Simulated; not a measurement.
A zone-centre phonon calculation of Li2Mg (Cmcm, 6 atoms in the cell) with the program.

Method: LDA (PW92), PAW files made with PBE (plane waves).

```
CELL_PARAMETERS angstrom
      1.64532    -7.42299     0.00000
      1.64532     7.42299     0.00000
      0.00000     0.00000     4.90307
ATOMIC_POSITIONS crystal
  Li 0.59219 0.40781 0.75000
  Li 0.40781 0.59219 0.25000
  Li 0.25318 0.74682 0.75000
  Li 0.74682 0.25318 0.25000
  Mg 0.92304 0.07696 0.75000
  Mg 0.07696 0.92304 0.25000
```

Reference input (self-consistent single point, DFT, PBEsol, plane waves, PAW files made with PBE): kpoints.mp_grid.grid = 8 8 6; hamiltonian.xc = pbesol; hamiltonian.pseudopotentials = {kind: paw} (the program's default PAW files); scf.occupations.method = fermi_dirac; scf.occupations.width = 0.136 eV. This run's input differs from it in these lines:

Input:
```diff
@@ -15,3 +15,3 @@
 hamiltonian:
-  xc: pbesol
+  xc: lda
   pseudopotentials: { paw: { folder: ./paw }, kind: paw }
@@ -19,6 +19,4 @@
   occupations: { method: fermi_dirac, width: 0.136 }
-output:
-  forces: true
-  eigenvalues: true
-  stress: true
+phonons:
+  method: dfpt
```

Output, abridged:

```
SCF iter   1: F=—  HF=-4610.726141 eV  |F-HF|=—  |Δ(HF+E_count)|=         —  Δρ=1.86e-2  dr2=2.46e0  ethr=3.10e-3  ⟨swp⟩=5.9  Hψ=9125  notcnv=0
all-band conjugate gradients solve this SCF's bands
preconditioner: auto → Kerker (q_TF=auto, 2.190 Å⁻¹)
SCF iter   2: F=—  HF=-4610.382850 eV  |F-HF|=—  |Δ(HF+E_count)|=   3.43e-1  Δρ=1.16e-2  dr2=1.01e0  ethr=3.10e-3  ⟨swp⟩=2.0  Hψ=2906  notcnv=0
   [... lines left out ...]
SCF iter   7: F=—  HF=-4610.131605 eV  |F-HF|=—  |Δ(HF+E_count)|=   1.82e-7  Δρ=1.27e-5  dr2=3.14e-7  ethr=1.42e-8  ⟨swp⟩=2.0  Hψ=2872  notcnv=0
SCF iter   8: F=—  HF=-4610.131599 eV  |F-HF|=—  |Δ(HF+E_count)|=   5.03e-6  Δρ=1.62e-6  dr2=4.31e-9  ethr=9.82e-10  ⟨swp⟩=2.1  Hψ=3178  notcnv=0
SCF iter   9: F=—  HF=-4610.131599 eV  |F-HF|=—  |Δ(HF+E_count)|=  2.36e-10  Δρ=3.30e-7  dr2=2.23e-10  ethr=1.35e-11  ⟨swp⟩=1.1  Hψ=1895  notcnv=0
SCF iter  10: F=-4610.131599 eV  HF=-4610.131599 eV  |F-HF|=1.82e-12  |Δ(HF+E_count)|=  2.73e-12  Δρ=7.95e-8  dr2=9.29e-12  ethr=1.00e-12  ⟨swp⟩=5.2  Hψ=8331  notcnv=0
SCF 1 converged in 10 iterations: F = -4610.131599 eV  dr2 = 9.29e-12
DFPT response loops at Γ: preconditioner auto → Kerker (q_TF=auto, 2.190 Å⁻¹) (partly filled bands, converged f_vac=0.000) …
Free energy (F): -4610.131599 eV
Internal energy: -4609.953469 eV  (E = F + TS)
E sigma→0 (E₀):  -4610.042534 eV
Entropy (-TS):   -0.178130 eV (-29.688 meV/atom)
Fermi energy:    2.687531 eV
--- Phonons (Γ-DFPT): 9 representative perturbations + reference, on 84 of 384 k-points (Σ response iterations 28) ---
  k mesh reduced under 4 symmetry operations, with k and −k counted as one. Each operation leaves every solved displacement unchanged or reverses it
  ASR residual: 6.736e-5 → 0.000e0 eV/Å²; symmetrization residual: 1.281e-6 eV/Å²
  ASR residual per site (eV/Å²): 1.17e-5 1.17e-5 2.04e-5 2.04e-5 6.74e-5 6.74e-5
  Γ frequencies (cm⁻¹): 0.00 0.00 0.00 41.66 67.21 76.15 130.47 176.42 220.20 228.09 229.74 279.52 301.75 302.04 308.76 308.82 310.63 321.52
  non-analytic LO–TO correction: not included (Born effective charges unavailable; polar crystals: no LO–TO splitting at Γ)
```

The run converged in 10 iterations. 

Summary of the result:
```
Quantity                                                                                                                           Result
--------------------------------------------------------  -------------------------------------------------------------------------------
Free energy E − TS (on the zero of these files)                                                                             -4610.1316 eV
Fermi level (on the code's own zero)                                                                                              2.69 eV
Zone-centre frequencies (cm⁻¹; negative means imaginary)  0, 0, 0, 42, 67, 76, 130, 176, 220, 228, 230, 280, 302, 302, 309, 309, 311, 322
```

The starting cell comes from a database of computed structures (which also holds hypothetical and non-ambient phases and stackings), without a prior relaxation at this level.

Cost on one core of a shared machine: roughly 4 min.
